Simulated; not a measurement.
Response to strain in CsPbBr3

The reference is CsPbBr3 in the cubic perovskite structure (space group Pm-3m, No. 221; a = 6.0028 Å). Axes: x, y, z lie along the cube axes.

Strains are applied to the cell and any free atomic positions relax.

Computed with PBE/PAW, scalar-relativistic without spin-orbit coupling.

Notes on the quantities. energy relative to the base: free energy F.

```tsv
change	band gap	energy relative to the base	volume per atom
base	1.78 eV	0 meV/atom	43.26 Å³
tensor shear ε_xy = +1.67 %	1.74 eV	+0.7 meV/atom	43.25 Å³
tensor shear ε_xy = +0.33 %	1.77 eV	0.0 meV/atom	43.26 Å³
tensor shear ε_xy = +1.00 %	1.75 eV	+0.2 meV/atom	43.26 Å³
tensor shear ε_xy = +1.33 %	1.74 eV	___	43.25 Å³
tensor shear ε_xy = +2.00 %	1.73 eV	+0.9 meV/atom	43.24 Å³
tensor shear ε_xy = +0.67 %	1.76 eV	+0.1 meV/atom	43.26 Å³
```

### Question
Some entries are withheld; estimate them.

### Answer

- tensor shear ε_xy = +1.33 %, energy relative to the base: +0.4 meV/atom

With Pb present, leaving out spin-orbit coupling can change the band edges. No phonon test of stability was made. Many cubic perovskites are stable only at high temperature; tilts and polar distortions were not tested. This is not the structure that CsPbBr3 has at room temperature and ambient pressure.
